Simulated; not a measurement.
Here is the system:

```
C
1.0
   -0.05454     1.79668     1.79668
    1.79668    -0.05454     1.79668
    1.79668     1.79668    -0.05454
C
2
Direct
  0.99977   0.99977   0.99977
  0.25023   0.25023   0.25023
```

Level of theory: r2SCAN, rigid bands (plane waves, PAW, scalar-relativistic). Condition of this run: biaxial stress in (111) of -44 GPa (compression positive) (the target of the relaxation). Geometry: cell and atoms relaxed with PBEsol, then loaded as said.

Problem. Predict the electron conductivity mass (n e² τ/σ, with σ averaged over directions) of dilute electrons at 300 K.

Solution. 0.40 mₑ. The stress makes the conductivity anisotropic: it is lower along [111] than across it, so the mass is heavier along [111].

Problem. What conductivity effective mass do dilute holes have at 300 K, again with σ averaged over directions?

Solution. 0.44 mₑ.

Problem. And the band gap?

Solution. 4.10 eV at this level; semilocal functionals usually fall short of the measured gap.

Rigid bands, one relaxation time for all states, no polarons. Spin-orbit coupling is left out. Geometry: cell and atoms relaxed with PBEsol.
